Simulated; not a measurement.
Adsorption energy and surface dipole of H on the 1x1 (0001) surface of hcp Ru, one in a 2x2 cell, started at the site 'hollow Ru-Ru-Ru', worked from the runs' numbers; total energies count from the potentials' own zero.

Calculation: r2SCAN, at the PBE geometry (plane waves to 500 eV, PAW).

Slab: 17 atoms, 6.3 Å thick at the start under the adsorbate (thin: gaps and levels are the slab's own); k 6x6x1, smearing 0.1 eV, dipole-corrected; single point; on the structure that PBE left under its start's symmetry; no spin, no spin-orbit, no U, no dispersion correction. At the end it is bonded to 3 Ru. In PBE it is, or lies within 0.03 eV of, the lowest of the starts that converged; the order may differ at this level.

| quantity | value |
|---|---|
| slab with the adsorbate | -94258.657 eV |
| clean slab, same cell and mesh | -94242.016 eV |
| reference, ½ H2(g) | -15.945 eV |
| area of the cell | 25.66 Å² |
| change of the step from the bottom to the top vacuum level | 0.023 eV |

### Question
What is the adsorption energy against this reference?

### Answer
E(slab + adsorbate) − E(slab) − E(reference) = -0.70 eV, so in this state the adsorbate is more stable than in the reference, at a coverage of 3.90 a nm².
